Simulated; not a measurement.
## What non-magnetic does to V3Si

The parent structure is V$_{3}$Si in the A15 (Cr3Si type) structure (space group Pm-3n, No. 223; a = 4.701 Å).

The change: the non-magnetic state is imposed and the cell is relaxed again. The parent was started with moments but lost them, so both cells are in the same non-magnetic state and no real change is expected.

Method: PBE, PAW, cutoff 420 eV, no spin-orbit coupling. Settings: 10×10×10 k-points, 0.05 eV Fermi–Dirac smearing.

The volume per atom is still 12.99 Å³ and the lattice parameter a is still 470.1 pm. The shortest interatomic distance remains 235.1 pm and the energy hardly moves (to 0.01 eV only: unlike meshes or grids). The band gap is still zero.

Final structure:

```
V3Si
1.0
    4.70117     0.00000     0.00000
    0.00000     4.70117     0.00000
    0.00000     0.00000     4.70117
V Si
6 2
Cartesian
  1.17529   0.00000   2.35059
  3.52588   0.00000   2.35059
  0.00000   2.35059   1.17529
  0.00000   2.35059   3.52588
  2.35059   1.17529   0.00000
  2.35059   3.52588   0.00000
  0.00000   0.00000   0.00000
  2.35059   2.35059   2.35059
```

Whether these cells are dynamically stable was not tested. Seeded moments were not kept for the base. The final runs are not spin-polarised.
